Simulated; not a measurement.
In a bare Li wire along [111], 31 atoms a period, spin-degenerate bands cross the Fermi level 21 times between Γ and the zone edge.

Method: PBE (plane waves to 420 eV, PAW). Mesh 1×1×22. No spin polarisation. It repeats along c; a and b span vacuum. An idealised model, cut from the bulk lattice. Symmetry and one short period hold its shape; lower forms weren't sought.

### Question
What are the conductance and the two-terminal resistance of a perfect, endless piece?

### Answer
Each crossing on the half of the zone with k > 0 has a partner at −k, so it gives one mode in each direction. Counting spin there are 42 modes, each carrying e²/h = 38.74 μS. G = 42 × 38.74 = 1627.1 μS and R = 1/G = 0.61 kΩ, whatever the length. Scattering by phonons, roughness and contacts can only raise R.
